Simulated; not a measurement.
## Sc-slab (1×1) on MoSe2 (1×1), started at antiparallel, shifted by (1/3,2/3) (MoSe2 trigonal-prismatic (1H); facing atoms over hollows or bridges; layers strained to one cell); the local minimum reached from a spacing of 2.9 Å, and another start can end elsewhere

These are PBE+D3(BJ) (plane waves to 420 eV, PAW) values and carry that method's errors. No spin–orbit coupling; the runs are not spin-polarised. Its k-point mesh 15×15×1, Fermi–Dirac width 0.05 eV. A dipole correction is on.

The gap between facing atomic planes comes out as 2.23 Å, the step of the vacuum level across the stack (top less bottom) comes out as -0.78 eV and the in-plane strain of Sc-slab against the same thin slab relaxed alone is +1.4 %. The interaction energy of the frozen layers comes out as -117.3 meV/Å² and the interaction energy without the D3 term at this geometry is -64.0 meV/Å². The work functions of the lower and upper faces is 4.30 and 3.52 eV and the estimate of the barrier from a rigid shift of the sheet's edges is withheld, since binding this strong or this close can mix the sheet's bands with the metal's. The work function of the free Sc-slab face is 3.51 eV and the electron barrier by the Schottky–Mott rule, from the layers frozen as in the stack is -0.27 eV.

```xyz
7
Lattice="3.2823 0.0000 0.0000 -1.6411 2.8425 0.0000 0.0000 0.0000 31.8900" Properties=species:S:1:pos:R:3 pbc="T T T"
Se     1.6411     0.9475     9.3402
Mo     0.0000     1.8950    11.0087
Se     1.6411     0.9475    12.7924
Sc     0.0000     0.0000    15.0234
Sc     1.6411     0.9475    17.5012
Sc     0.0000     0.0000    20.0541
Sc     1.6411     0.9475    22.5500
```
